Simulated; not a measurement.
Take MgTe in the zinc blende structure (space group F-43m, No. 216; a = 6.4393 Å) as the base. Axes: x, y, z lie along the cube axes.

Method: PBEsol, PAW, cutoff 420 eV, spin-orbit coupling left out.

Now apply this change: an isotropic linear strain of +3.00 %, atoms relaxed at fixed cell.

**Question.** Predict the stress tensor and what it implies for the stiffness.

**Answer.** Stress of the strained cell less that of the base (GPa, compression positive):
```
  -2.67    0.00    0.00
   0.00   -2.67    0.00
   0.00    0.00   -2.67
```

Then B = −ΔP/(ΔV/V₀) with ΔV/V₀ = 0.0927 gives secant stiffness values (nonlinear terms included at this strain): B ≈ 29 GPa.

As a check, the harmonic strain energy −½ V₀ Δσ:ε is 25 meV/atom; the computed energy rise is 28 meV/atom.

No phonon test of stability was made.
